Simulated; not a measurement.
A computed series for Lu: pressure series

The parent structure is Lu in the hcp (Mg type) structure (space group P6_3/mmc, No. 194; a = 3.445 Å, c = 5.349 Å).

Cell and atoms are relaxed at each pressure.

Calculations: Kohn–Sham DFT with the PBEsol functional, run with PAW and 420 eV plane waves, spin-orbit coupling left out.

Notes on the quantities. enthalpy: H = E + PV relative to the base's energy.

```tsv
change	lattice parameter a	enthalpy
base	344.5 pm	–
pressure −2 GPa	349.3 pm	-0.35 eV/atom
pressure −1 GPa	___	-0.17 eV/atom
pressure 0.3 GPa	343.9 pm	+0.05 eV/atom
pressure 0.7 GPa	___	+0.12 eV/atom
pressure 1.5 GPa	___	+0.25 eV/atom
pressure 3 GPa	338.4 pm	+0.50 eV/atom
pressure 5 GPa	334.9 pm	+0.82 eV/atom
pressure 7.5 GPa	330.7 pm	+1.21 eV/atom
pressure 10 GPa	326.8 pm	+1.58 eV/atom
```

### Question
Some entries are withheld; estimate them.

### Answer

- pressure −1 GPa, lattice parameter a: 346.8 pm
- pressure 0.7 GPa, lattice parameter a: 343.0 pm
- pressure 1.5 GPa, lattice parameter a: 341.3 pm

Load acts through the strain it causes; cell and atoms are relaxed under it. Whether these cells are dynamically stable was not tested. No other phases were tried under pressure.
